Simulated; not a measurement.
ZrSe2, thickness series

Consider ZrSe2 in the CdI2 type structure (space group P-3m1, No. 164; layered, stacked along the Cartesian z axis).

```yaml
crystal:
  lattice:
    - [3.73508, 0.00000, 0.00000]
    - [-1.86754, 3.23468, 0.00000]
    - [0.00000, 0.00000, 6.03154]
  atoms:
    - { symbol: Zr, position: [0.00000, 0.00000, 0.00000] }
    - { symbol: Se, position: [0.33333, 0.66667, 0.26507] }
    - { symbol: Se, position: [0.66667, 0.33333, 0.73493] }
```

Free-standing slabs (3 atom(s) a layer) normal to the stacking axis with 15 Å of vacuum; in-plane cell relaxed.

Levels (PAW): PBE-D3(BJ) (420 eV, no spin-orbit coupling); r2SCAN+rVV10 (500 eV, no spin-orbit coupling).

The base cell above is that of PBE-D3(BJ); each level relaxes its own structures.

```tsv
case	smallest direct gap, PBE-D3(BJ)	smallest direct gap, r2SCAN+rVV10
1 layer	1.10 eV	___
2 layers	1.06 eV	1.41 eV
3 layers	1.04 eV	___
```

Question: Some entries are withheld; estimate them.

Answer: 
- 1 layer, smallest direct gap, r2SCAN+rVV10: 1.44 eV
- 3 layers, smallest direct gap, r2SCAN+rVV10: 1.39 eV

PBE-D3(BJ) lies below r2SCAN+rVV10 in every row, by 0.34 eV to 0.35 eV. They put the cases in the same order.

Whether these cells are dynamically stable was not tested. All final runs are without spin polarisation.
